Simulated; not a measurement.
The reference is BaS in the rock salt structure (space group Fm-3m, No. 225; a = 6.429 Å). Axes: x, y, z lie along the cube axes.

Structures relaxed with DFT with PBE, PAW potentials and a 420 eV plane-wave cutoff, no SOC.

Base:

Simulated powder pattern, Cu Kα1, λ = 1.54056 Å (kinematic, ideal powder, no thermal factors, no anomalous dispersion; the 10 strongest lines at most, above 2 %, up to 2θ = 90°):

| 2θ (°) | I/Imax (%) | hkl |
|---|---|---|
| 23.96 | 65 | (111) |
| 27.73 | 100 | (200) |
| 39.62 | 75 | (220) |
| 46.83 | 34 | (311) |
| 49.05 | 26 | (222) |
| 57.28 | 12 | (400) |
| 62.97 | 14 | (331) |
| 64.80 | 34 | (420) |
| 71.89 | 25 | (422) |
| 77.01 | 11 | (333) |

After one change:

Simulated powder pattern, Cu Kα1, λ = 1.54056 Å (kinematic, ideal powder, no thermal factors, no anomalous dispersion; the 10 strongest lines at most, above 2 %, up to 2θ = 90°):

```csv
2θ (°),I/Imax (%)
23.73,33
24.19,32
27.74,100
39.04,13
39.63,50
40.22,12
46.46,12
48.56,14
49.55,13
64.81,22
```

Question: Name the change that was made.
A. tensor shear ε_xy = +1.43 %
B. tensor shear ε_xy = +0.86 %
C. tensor shear ε_xy = +1.14 %
D. tensor shear ε_xy = +0.57 %

Answer: A, tensor shear ε_xy = +1.43 %. Its volume per atom is 33.21 Å³ against 33.21 Å³, and its space group is Immm (No. 71).

The cells carry an imposed strain or load. No phonon test of stability was made.
